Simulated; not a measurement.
Surface: beta-cristobalite SiO2(111) with single silanols, 2x2 cell, lowest Si atoms H-capped and held; cell 10.3 x 10.3 Å at 60°; in-plane lattice constant set by hand; about 7 Å thick over the host's atoms, 24 atoms held. Method: PBE-D3(BJ) (plane waves to 420 eV, PAW). Sampling: 1x1x1 k points. The slab states were run without spin polarisation. Slab thickness, cell and mesh are as stated and are not converged limits. No zero-point or entropy terms are included. Each state was relaxed from one prepared geometry.

One NH3 a cell is brought to the surface left by an earlier step (SiH2Cl2 exchanges a ligand with a surface O-H group and HCl forms), after HCl has left. Relaxed result near the molecule:

```
atom     x (Å)   y (Å)   z (Å)
------  ------  ------  ------
Si(12)   7.342   4.508   7.679
O(18)    9.089   1.125   7.149
O(28)   11.060   5.226   7.504
O(36)    7.380   3.137   6.782
O(41)    8.449   5.562   7.095
O(48)    9.997  -0.166   9.250
H(49)   10.445  -0.940   9.620
O(50)    7.573   4.213   9.249
O(52)   12.805   4.209   9.178
H(53)   13.738   4.087   9.410
H(55)    9.942   7.764   9.543
Si(a0)   8.989   3.623  10.020
Cl(a2)   9.682   5.481  10.794
H(a3)    9.667   3.139   8.788
H(a4)    8.298   2.785  11.033
N(c0)   10.770   2.766  10.856
H(c1)   10.872   2.853  11.869
H(c2)   10.757   1.770  10.609
H(c3)   11.587   3.200  10.402
```

Question: What is the adsorption energy against the free NH3 and the slab before, and how much of it is dispersion?

Answer: -0.51 eV (negative: bound); the D3 term gives -0.24 eV of it. Its closest contacts to the rest of the cell: H(c3)...O(52) 2.00 Å, N(c0)...Si(a0) 2.15 Å, N(c0)...H(a3) 2.37 Å.

The cristobalite slab is an idealised model of a hydroxylated silica surface, not a relaxed bulk phase.
